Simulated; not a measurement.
The parent structure is SiC in the wurtzite structure (space group P6_3mc, No. 186; a = 3.076 Å, c = 5.048 Å). Axes: x lies along a and z along c of the hexagonal cell.

Now apply this change: tensile biaxial strain of 0.85 % in the plane normal to [001], as in epitaxy on a mismatched substrate; the out-of-plane cell vector and the atoms relax.

Levels (PAW): PBEsol (420 eV, scalar-relativistic without spin-orbit coupling); PBEsol+SOC (420 eV, spin-orbit coupling included).

The geometry is relaxed with PBEsol.

| Property | Value |
|---|---|
| PBEsol valence-band top at Γ | 0.00, 0.00, -0.02 eV |
| PBEsol lowest conduction level above the VBM at special points | K 2.23 eV; M 2.58 eV; L 3.20 eV; Γ 4.47 eV |
| PBEsol gap character | indirect, Γ → K |
| PBEsol smallest direct gap | 3.75 eV |

How does going to PBEsol+SOC change the valence-band top at Γ, lowest conduction level above the VBM at special points, gap character and smallest direct gap?

The valence-band top at Γ (three highest Kramers pairs, from the VBM) changes from 0.00, 0.00, -0.02 eV to 0.00, -0.01, -0.02 eV; the lowest conduction level above the VBM at special points becomes K 2.22 eV; M 2.57 eV; L 3.19 eV; Γ 4.47 eV (PBEsol: K 2.23 eV; M 2.58 eV; L 3.20 eV; Γ 4.47 eV); the gap character is still indirect, Γ → K; the smallest direct gap is still 3.75 eV.

The other levels were not relaxed again; they use the same geometry. The spin-orbit shifts are approximate. Relaxations keep the symmetry of their start, so a distortion to a lower symmetry or another phase is not found.
